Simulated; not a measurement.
Cell and atoms of amorphous Si24O48Ru: The frame is taken from the quench, at a set temperature of 300 K (mean kinetic temperature of the stretch 330 K), run with the CHGNet potential and a short-range wall. O atoms were pushed apart under 1.9 Å during the dynamics, to hinder bonds among them. The volume is set by the preparation, not predicted. It is a model cell: composition and starting density were chosen by hand, and all elements were melted together. The stretch lasted under a few ps.

```xyz
73
Lattice="10.3204 0.0000 0.0000 0.0000 10.3204 0.0000 0.0000 0.0000 10.3204" Properties=species:S:1:pos:R:3 pbc="T T T"
Si     0.3441     9.5078     1.8088
Si     4.0177    10.1612     5.6520
Si     0.4903     5.9921     6.9330
Si     5.0993     2.6399     6.5108
Si     4.6906     6.5001     0.4815
Si     8.3451     5.7773     4.9926
Si     7.0405     9.0818     8.0669
Si     5.0906     1.1499     2.9485
Si     9.8085     9.7110     9.1734
Si     1.2400     4.3430     8.3316
Si     9.3388     2.3782     8.3484
Si     5.9026     7.4901     6.0463
Si     4.2729     9.1669     9.2994
Si     2.7508     0.7967     0.9235
Si     8.0190    10.1655     3.1248
Si     2.4979     5.3775     2.4418
Si     7.4941     5.3489     0.8789
Si     1.8712     8.7897     7.2912
Si     4.3776     5.2286     4.8060
Si     6.6383     4.0155     3.4558
Si     7.8235     1.1369     6.0164
Si     3.0480     3.4232     0.2252
Si     9.9403     6.4749     2.3022
Si     5.5097     4.1641     9.3205
O      5.6537     9.8198     8.7740
O      9.1378     1.8616     6.7881
O      7.7259     8.6279     3.2834
O      0.5395     2.9086     8.3382
O      5.3786     3.3945     7.9445
O      1.0943     7.4826     6.7166
O      7.0215     4.6280     9.7874
O      1.7929     0.0224     1.8987
O      3.4212     6.3990     1.5295
O      0.2124     7.9480     2.3659
O      2.5394     4.2991     9.3371
O      6.5726     2.1615     6.0329
O      7.4507     4.1627     2.0283
O      3.2870     8.3755     8.1213
O      2.1034     2.0789     0.2959
O      4.4132     3.7125     5.5648
O      8.9543     6.1638     0.9568
O      7.5435     4.3732     4.7711
O      2.9192     5.3304     4.0328
O      8.0930     0.6919     4.4721
O      2.5434     9.6271     6.0013
O      6.5190     0.3632     2.3933
O      5.4965     5.1706     3.6381
O      0.3747     5.7069     8.5348
O      4.7172     5.5844     9.4421
O      2.7955     3.9695     1.7121
O      9.4159     0.1127     2.3047
O      5.8556     2.5897     3.3426
O      7.4624    10.0670     6.8400
O      0.1345     9.3689     0.2382
O      9.3319     1.0495     9.3503
O      4.1512     1.2729     1.6354
O      4.2970     0.3585     4.0861
O      3.2634    10.1629     9.9783
O      5.1832     8.9323     5.7286
O      4.6002     3.1632    10.2746
O      1.5922     4.7899     6.7080
O      0.6519     9.5987     8.0161
O      9.1427     6.3225     3.6806
O      4.7168     8.1562     0.2140
O      6.3736     7.6594     7.6748
O      4.7738     6.2783     5.9955
O      7.1997     6.9537     5.2942
O      4.1071     1.2658     6.5501
O      0.8840     5.4490     2.3536
O      9.3879     5.7012     6.1968
O      6.1494     6.3527     1.3292
O      8.4033     8.8033     8.9379
Ru     6.3408     8.4867     1.8865
```

Calculation: PBE, scalar-relativistic without spin-orbit coupling (plane waves to 420 eV, PAW). Sampling: the zone centre alone; Fermi-Dirac width 0.01 eV; collinear spin, started from moments on atoms; no Hubbard U, moments started parallel, and no other order was tried (at the end a net moment of 2.0 μB). One k-point is coarse where levels lie close to the Fermi energy, as here: forces can move by some tenths of an eV/Å on a denser mesh.

What static pressure (without the ions' kinetic part) does the frame have on this sampling and cutoff?

-0.05 GPa

Give the DFT forces beside those of the CHGNet potential, and the mean absolute difference of the components.


| atom | Fx | Fy | Fz | Fx CHGNet | Fy CHGNet | Fz CHGNet |
|---|---|---|---|---|---|---|
| Si1 | -0.33 | 0.00 | 0.06 | 0.05 | -0.13 | 0.28 |
| Si2 | 1.71 | 0.79 | -0.57 | 1.39 | 0.75 | -0.36 |
| Si3 | 0.03 | 1.32 | -1.28 | 0.15 | 1.05 | -1.30 |
| Si4 | -0.17 | -1.14 | 0.75 | -0.32 | -1.00 | 0.65 |
| Si5 | -0.02 | 1.47 | 0.80 | -0.61 | 0.97 | 0.39 |
| Si6 | -0.88 | 1.86 | -0.85 | -0.75 | 1.57 | -0.61 |
| Si7 | -0.90 | 1.30 | 0.67 | -0.97 | 1.12 | 0.37 |
| Si8 | 2.67 | 0.45 | -1.22 | 1.79 | 0.97 | -0.94 |
| Si9 | -1.77 | 2.50 | -0.92 | -1.36 | 2.05 | -0.93 |
| Si10 | 2.14 | -0.65 | -0.38 | 2.10 | -0.39 | -0.36 |
| Si11 | -1.15 | -1.28 | 0.32 | -0.81 | -1.09 | 0.05 |
| Si12 | -0.91 | -0.06 | 1.84 | -0.92 | -0.20 | 1.81 |
| Si13 | -0.67 | -1.12 | -1.00 | -0.96 | -0.95 | -1.33 |
| Si14 | 2.67 | -1.54 | -1.08 | 2.50 | -1.12 | -1.25 |
| Si15 | -1.01 | 0.88 | -0.98 | -0.36 | 1.11 | -0.55 |
| Si16 | 0.52 | -0.66 | 0.05 | 0.36 | -0.69 | 0.30 |
| Si17 | -0.24 | 0.31 | 0.88 | 0.35 | -0.05 | 0.81 |
| Si18 | 1.28 | -0.04 | -0.32 | 1.25 | -0.21 | -0.53 |
| Si19 | -0.50 | -1.97 | 0.95 | -0.65 | -1.85 | 0.88 |
| Si20 | -0.92 | -0.54 | -0.81 | -0.79 | -0.61 | -0.65 |
| Si21 | 0.91 | -0.34 | 0.86 | 0.61 | -0.22 | 0.75 |
| Si22 | -0.91 | -1.46 | 1.28 | -0.88 | -1.21 | 1.20 |
| Si23 | -0.79 | -0.66 | -0.32 | -0.42 | -0.87 | -0.23 |
| Si24 | -0.33 | -0.66 | 0.41 | -0.64 | -0.78 | 0.37 |
| O25 | 1.36 | -0.06 | -0.43 | 1.38 | -0.07 | -0.25 |
| O26 | -1.48 | -0.80 | -1.46 | -1.18 | -0.56 | -0.95 |
| O27 | -0.25 | -1.49 | 0.01 | -0.40 | -1.21 | -0.34 |
| O28 | 0.96 | 0.48 | 0.26 | 0.46 | 0.07 | 0.27 |
| O29 | 0.29 | -0.22 | -1.08 | 0.33 | -0.19 | -1.04 |
| O30 | 0.01 | -0.34 | -0.59 | 0.05 | -0.20 | -0.53 |
| O31 | 0.58 | -0.24 | 0.38 | 0.54 | -0.17 | 0.40 |
| O32 | -2.13 | -1.95 | 1.85 | -1.93 | -1.87 | 1.84 |
| O33 | 0.05 | 0.11 | -0.26 | 0.30 | 0.31 | -0.24 |
| O34 | 1.29 | 2.57 | -0.38 | 1.10 | 2.50 | -0.42 |
| O35 | -1.90 | 1.05 | -1.74 | -1.72 | 0.92 | -1.64 |
| O36 | 0.00 | -0.29 | 0.01 | 0.10 | -0.35 | 0.05 |
| O37 | 0.12 | 0.58 | 0.31 | 0.06 | 0.67 | 0.14 |
| O38 | -0.14 | 0.87 | 1.01 | -0.13 | 0.86 | 1.14 |
| O39 | -0.43 | 1.11 | -1.01 | -0.52 | 1.02 | -1.04 |
| O40 | -0.58 | 1.53 | -1.10 | -0.53 | 1.48 | -1.10 |
| O41 | -0.73 | -0.68 | 0.61 | -0.82 | -0.35 | 0.55 |
| O42 | 1.13 | -0.57 | -0.25 | 1.13 | -0.49 | -0.17 |
| O43 | 0.44 | 0.74 | -0.05 | 0.53 | 0.63 | -0.12 |
| O44 | 0.56 | 1.15 | 1.74 | 0.38 | 0.83 | 1.29 |
| O45 | -1.11 | -0.63 | 0.30 | -1.09 | -0.64 | 0.32 |
| O46 | 0.06 | -0.90 | 0.18 | 0.06 | -0.99 | -0.12 |
| O47 | -0.34 | 0.24 | -0.56 | -0.20 | 0.27 | -0.66 |
| O48 | -1.08 | 0.15 | 1.44 | -1.17 | 0.10 | 1.49 |
| O49 | -0.31 | 1.66 | 0.84 | -0.17 | 1.75 | 0.70 |
| O50 | 0.41 | 0.02 | 0.63 | 0.41 | 0.04 | 0.59 |
| O51 | 0.27 | 0.22 | 0.55 | -0.19 | 0.15 | 0.49 |
| O52 | -0.61 | -0.51 | 0.22 | -0.63 | -0.67 | 0.21 |
| O53 | 0.22 | 0.30 | -0.08 | 0.16 | 0.18 | -0.03 |
| O54 | 0.58 | -1.14 | -0.41 | 0.31 | -1.01 | -0.53 |
| O55 | 0.29 | -1.73 | -0.75 | 0.33 | -1.42 | -0.64 |
| O56 | -0.23 | -0.27 | 0.99 | 0.06 | -0.52 | 1.06 |
| O57 | -0.62 | -0.14 | 1.08 | -0.37 | -0.20 | 0.78 |
| O58 | -1.19 | 1.51 | 0.99 | -1.05 | 1.36 | 1.03 |
| O59 | -0.80 | 0.59 | -0.21 | -0.69 | 0.66 | -0.22 |
| O60 | 1.85 | 0.35 | 0.19 | 1.87 | 0.20 | 0.25 |
| O61 | -0.06 | -0.49 | 0.79 | -0.06 | -0.45 | 0.68 |
| O62 | 0.08 | 0.04 | 0.22 | 0.00 | 0.18 | 0.38 |
| O63 | -0.69 | -1.13 | 0.64 | -0.67 | -1.03 | 0.58 |
| O64 | 0.41 | -1.45 | -0.10 | 0.61 | -1.34 | 0.27 |
| O65 | 0.09 | -0.62 | -1.55 | 0.14 | -0.62 | -1.44 |
| O66 | -0.39 | 0.45 | -0.74 | -0.23 | 0.58 | -0.50 |
| O67 | 1.03 | -0.58 | -0.28 | 0.98 | -0.45 | -0.32 |
| O68 | 1.17 | -0.04 | -0.03 | 1.28 | -0.08 | -0.11 |
| O69 | -0.11 | 0.63 | -0.35 | -0.29 | 0.67 | -0.38 |
| O70 | 0.67 | 0.07 | 0.69 | 0.54 | 0.18 | 0.55 |
| O71 | 0.82 | -0.47 | -1.11 | 0.54 | 0.21 | -0.78 |
| O72 | 0.79 | 0.70 | 0.04 | 0.76 | 0.74 | 0.17 |
| Ru73 | -0.77 | 0.85 | -0.59 | -0.49 | 0.07 | -0.49 |
(forces in eV/Å)
Mean absolute difference 0.160 eV/Å against an r.m.s. DFT component of 0.93 eV/Å.
